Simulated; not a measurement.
Start of a relaxation of GaN-ML on MoSe2 (MoSe2 trigonal-prismatic (1H); with Se of the lower layer towards Ga/N of the upper; GaN-ML a predicted or substrate-bound sheet, here free; layers strained to one cell):

```yaml
crystal:
  lattice:
    - [3.28228, 0.00000, 0.00000]
    - [-1.64114, 2.84254, 0.00000]
    - [0.00000, 0.00000, 24.69000]
  atoms:
    - { symbol: Se, position: [0.66667, 0.33333, 0.36452] }
    - { symbol: Mo, position: [0.33333, 0.66667, 0.43216] }
    - { symbol: Se, position: [0.66667, 0.33333, 0.49980] }
    - { symbol: Ga, position: [0.00000, 0.00000, 0.63548] }
    - { symbol: N, position: [0.66667, 0.33333, 0.63548] }
```

All values below come from PBE (plane waves to 420 eV, PAW). Scalar-relativistic, without spin–orbit coupling; the runs are not spin-polarised. Its k-point mesh 12×12×1, Fermi–Dirac width 0.01 eV. A dipole correction is on.

Without a dispersion term the force test is met over a range of spacings. Held fixed: the whole cell; free forces relaxed under 0.012 eV/Å.

**Question.** What does it relax into, and how much energy is released?

**Answer.** The energy falls by 0.086 eV, and the end has space group P3m1, which the start had and the run cannot lower; the largest move of an atom within the cell is 0.725 Å (N5).

```yaml
crystal:
  lattice:
    - [3.28228, 0.00000, 0.00000]
    - [-1.64114, 2.84254, 0.00000]
    - [0.00000, 0.00000, 24.69000]
  atoms:
    - { symbol: Se, position: [0.66667, 0.33333, 0.34448] }
    - { symbol: Mo, position: [0.33333, 0.66667, 0.41261] }
    - { symbol: Se, position: [0.66667, 0.33333, 0.48075] }
    - { symbol: Ga, position: [0.00000, 0.00000, 0.66478] }
    - { symbol: N, position: [0.66667, 0.33333, 0.66483] }
```
